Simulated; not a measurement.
**How the band gap of HfO₂ (P4₂/nmc, No. 137, 6 atoms in the cell; start mp-1018721; high-temperature phase) moves with the method**

No measured value is used here.

```
level (code)           value (eV)  cell (Å³/atom)
---------------------  ----------  --------------
LDA                 4.48           10.64
PBE                 4.67           11.40
PBEsol              4.57           10.95
PBE-D3(BJ)          4.67           11.18
r²SCAN              5.27           11.09
r²SCAN-D4           5.27           11.03
r²SCAN+rVV10        5.22           10.99
HSE06               6.37           11.09
PBE0                7.13           11.09
```

Computed values are for a static lattice. Levels without +SOC have no spin–orbit coupling; where heavier elements are present it shifts gaps, mostly down, and can invert bands.  LDA, PBE, PBEsol, PBE-D3(BJ), r²SCAN, r²SCAN-D4, r²SCAN+rVV10, HSE06, PBE0: the gap is read on the k mesh or supercell of the run alone and can be too large. LDA, PBE, PBEsol, PBE-D3(BJ), r²SCAN, r²SCAN-D4, r²SCAN+rVV10: the relaxation could not lower the start's symmetry, so the cell can be a saddle point above a distorted one. Values are at the level's own relaxed cell; HSE06 at the r²SCAN cell; PBE0 at the r²SCAN cell. K meshes differ between the levels. The program's density-functional and Hartree–Fock values are scalar-relativistic unless marked +SOC, with PAW data made under PBE.

A start named mp-… is a Materials Project structure, which need not be a measured phase.

The program is a quantum-chemistry and plane-wave code.
